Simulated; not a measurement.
Take RbCl in the rock salt structure (space group Fm-3m, No. 225; a = 6.6978 Å) as the base. Axes: x, y, z lie along the cube axes.

(Cell as relaxed with PBE.)

Levels (PAW): PBE (420 eV, without spin-orbit coupling); r2SCAN (500 eV, scalar-relativistic without spin-orbit coupling).

Each level relaxes its own structure.

```csv
base,PBE,r2SCAN
volume per atom,37.56 Å³,36.16 Å³
lattice parameter a,6.698 Å,6.614 Å
band gap,4.84 eV,5.55 eV
```

The change: the symmetric strain tensor [0.0082 0.0002 0.0041; 0.0002 0.0014 -0.0086; 0.0041 -0.0086 -0.0359], atoms relaxed at fixed cell.

```json
[
 {"quantity": "valence-band top at Γ (three highest levels, from the VBM)", "PBE": "0.00, -0.05, -0.06 eV", "r2SCAN": "0.00, -0.07, -0.07 eV"},
 {"quantity": "stress (xx, yy, zz, yz, xz, xy; compression positive)", "PBE": "(-0.05, 0.13, 1.43, 0.09, -0.04, 0.00) GPa", "r2SCAN": "(-0.14, 0.10, 1.82, 0.07, -0.04, 0.00) GPa"},
 {"quantity": "energy relative to the base (free energy F)", "PBE": "+5.8 meV/atom", "r2SCAN": "+7.1 meV/atom"},
 {"quantity": "band gap", "PBE": "4.87 eV", "r2SCAN": "5.58 eV"},
 {"quantity": "electron mass", "PBE": "0.46 mₑ along z, 0.42 mₑ across (at Γ)", "r2SCAN": "0.46 mₑ along z, 0.41 mₑ across (at Γ)"}
]
```

PBE's energy relative to the base lies 1.3 meV/atom below r2SCAN's; PBE's band gap lies 0.71 eV below r2SCAN's. Neither level is exact; r2SCAN is the comparison here, not a measurement.

Masses are band curvatures over ±0.01 Å⁻¹ around the edge. Stability against distortions was not tested.
